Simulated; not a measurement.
We look at the formation energy of InAs (wurtzite, P6₃mc) from the elements. Reaction: As (R-3m) + In (I4/mmm) → InAs (wurtzite). A negative value means that the right-hand side lies lower. The value is per atom of the solid.

InAs (wurtzite, P6₃mc), 4 atoms in the cell; this is a cell whose start was taken from, or built on, an entry of a structure database, and that this text hasn't matched to a measured one, k-point mesh 12×12×6 on the run's own vectors.
```
InAs
1.0
    4.31140     0.00000     0.00000
   -2.15570     3.73378     0.00000
    0.00000     0.00000     7.08879
In As
2 2
Direct
  0.66667   0.33333   0.50059
  0.33333   0.66667   0.00059
  0.66667   0.33333   0.87491
  0.33333   0.66667   0.37491
```

As (R-3m), 2 atoms in the cell, k-point mesh 12×12×12 on the run's own vectors. Conventional cell: a = b = 3.7838 Å, c = 10.1036 Å, α = β = 90.00°, γ = 120.00°.

In (I4/mmm), 1 atom in the cell, k-point mesh 24×24×24 on the run's own vectors. Conventional cell: a = b = 3.3743 Å, c = 4.5822 Å, α = β = γ = 90.00°.

Computed with an electronic-structure code (plane waves, PAW), the program's default PAW set, cutoff 500 eV. The structures are at rest with PBE+D3(BJ); other levels are single points on them. Neutral cells; Fermi-Dirac smearing of at most 0.10 eV in the solids, energies taken to zero width. The lattices are those relaxed with PBE+D3(BJ), so at other levels the solids can be strained. A dispersion term (D3(BJ), or D4 for r2SCAN) was computed beside these levels and is taken off wherever the name lacks it. Static lattices, no vibrational contributions. The runs are scalar-relativistic, without spin-orbit coupling.

**Question.** Predict the value from r2SCAN.

**Answer.** -0.40 eV/atom, for As (R-3m) + In (I4/mmm) → InAs (wurtzite).

The program is a quantum-chemistry and plane-wave code.
